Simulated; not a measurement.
The parent structure is CdSe in the zinc blende structure (space group F-43m, No. 216; a = 6.196 Å). Axes: x, y, z lie along the cube axes.

Method: PBE (PAW; 420 eV plane waves; no spin-orbit coupling).

Now apply this change: biaxial strain +1.50 %, plane normal [001], relaxed out of plane (Cartesian); in-plane vectors clamped, the third vector and the atoms free.

Task: Predict the new in-plane stress.

Result: The mean in-plane stress (compression positive) comes out as -0.6 GPa.

Task: How does this affect the hole mass?

Result: The hole mass comes out as 0.047 mₑ out of plane, 0.72 mₑ in plane (at Γ).

The levels and masses belong to the bands next to the band gap. Effective masses come from finite differences of ±0.01 Å⁻¹. Stability against distortions was not tested.
